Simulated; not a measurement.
Start from CaSnF6 (space group R-3, No. 148; a = 5.865 Å, c = 14.612 Å (hexagonal axes); a cell from a computed database, its experimental status unchecked).

Calculations: PBEsol/PAW, spin-orbit coupling left out.

One change was made to it. Results:

| quantity | base | after |
|---|---|---|
| width of the top valence band | 0.15 eV | 0.25 eV |
| lattice parameter a | 5.865 Å | 6.740 Å |

Task: What was done to the base?
A) F → Cl
B) F → Br
C) F → I

Result: B, F → Br. For comparison, the lattice parameter a in the other runs: F → I gives 7.266 Å; F → Cl gives 6.382 Å.

With I present, leaving out spin-orbit coupling can change the band edges. The levels and masses belong to the bands next to the band gap. No phonon test of stability was made. As relaxed here, CaSnBr6, CaSnI6 and CaSnCl6 are hypothetical phases, not in the database extracts checked.
